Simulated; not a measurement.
# By hand: formation energy of TiCo (CsCl type, Pm-3m) from the elements

We look at the formation energy of TiCo (CsCl type, Pm-3m) from the elements. Reaction: Ti (hcp) + Co (hcp) → TiCo (CsCl type). A negative value means that the right-hand side lies lower. The value is per atom of the solid.

TiCo (CsCl type, Pm-3m), 2 atoms in the cell; spin state with PBE: net moment 0.8 μB a cell. Conventional cell: a = b = c = 2.9845 Å, α = β = γ = 90.00°.

Co (hcp, P6₃/mmc), 2 atoms in the cell; spin state with PBE: parallel moments, net moment 3.2 μB a cell.

Setting: static, neutral cells (PAW) whose structures rest at the PBE level. The program runs with its PAW set soft_1. Other levels take these structures. The lattices are those relaxed with PBE, so at other levels the solids can be strained, which adds to the spread. A dispersion term (D3(BJ), or D4 for r2SCAN) was computed beside these levels and is taken off wherever the name lacks it. Space groups of crystals are read within 0.01 Å. Spin states are those reached from the starting moments, not proven ground states. Where moments are parallel, another order may lie lower. The state moves with the level: Co (hcp) has a net moment of 3.5 μB with r2SCAN and 3.2 μB with PBE.

Total energies of the cells in eV, at zero smearing width. They compare only within one column; the weights balance every element.

```tsv
cell	atoms	weight	r2SCAN	PBE+D3(BJ)
TiCo (CsCl type)	2	+2	-7636.75991	-7627.70545
Ti (hcp)	2	−1	-5008.74349	-5000.53499
Co (hcp)	2	−1	-10263.03979	-10253.14752
```

r2SCAN: 2 × (-7636.75991) − (-5008.74349) − (-10263.03979) = -1.737 eV; dividing by 4 atoms gives -0.43 eV/atom.

PBE+D3(BJ): 2 × (-7627.70545) − (-5000.53499) − (-10253.14752) = -1.728 eV; dividing by 4 atoms gives -0.43 eV/atom.

What follows from the r2SCAN value: A formula unit of TiCo has 2 atoms, so it forms with -0.4341 × 2 = -0.868 eV, or -83.7 kJ/mol at 96.485 kJ/mol per eV.
